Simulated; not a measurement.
# By hand: formation energy of Na6NiCl8 (Fm-3m) from the elements

This concerns the formation energy of Na6NiCl8 (Fm-3m) from the elements. Reaction: Ni (fcc) + 6 Na (bcc) + 4 Cl2 (gas) → Na6NiCl8 (Fm-3m). A negative value means that the right-hand side lies lower. The value is per atom of the solid.

Na6NiCl8 (Fm-3m), 15 atoms in the cell; this is a structure built by hand that this text hasn't matched to a measured one; spin state with PBE: net moment 2.0 μB a cell. Conventional cell: a = b = c = 11.2604 Å, α = β = γ = 90.00°.

Ni (fcc, Fm-3m), 1 atom in the cell; spin state with PBE: net moment 0.6 μB a cell.

Method: PAW, neutral cells at 0 K with nuclei at rest, on structures from PBE. The program runs with its default PAW set. Other levels take these structures. The lattices are those relaxed with PBE, so at other levels the solids can be strained, which adds to the spread. A dispersion term (D3(BJ), or D4 for r2SCAN) was computed beside these levels and is taken off wherever the name lacks it. The d electrons get no Hubbard U. No search over spin orders was made beyond those shown. Where moments are parallel, another order may lie lower.

Total energies of the cells in eV, at zero smearing width. They compare only within one column; the weights balance every element.

| cell | atoms | weight | r2SCAN | PBE+D3(BJ) |
|---|---|---|---|---|
| Na6NiCl8 (Fm-3m) | 15 | +1 | -23473.33050 | -23420.86784 |
| Ni (fcc) | 1 | −1 | -5845.28069 | -5840.18318 |
| Na (bcc) | 1 | −6 | -1488.61466 | -1486.56974 |
| Cl2 (gas) | 2 | −4 | -2167.03331 | -2158.91685 |

r2SCAN: (-23473.33050) − (-5845.28069) − 6 × (-1488.61466) − 4 × (-2167.03331) = -28.229 eV; dividing by 15 atoms gives -1.88 eV/atom.

PBE+D3(BJ): (-23420.86784) − (-5840.18318) − 6 × (-1486.56974) − 4 × (-2158.91685) = -25.599 eV; dividing by 15 atoms gives -1.71 eV/atom.

What follows from the r2SCAN value: A formula unit of Na6NiCl8 has 15 atoms, so it forms with -1.8819 × 15 = -28.228 eV, or -2723.6 kJ/mol at 96.485 kJ/mol per eV.
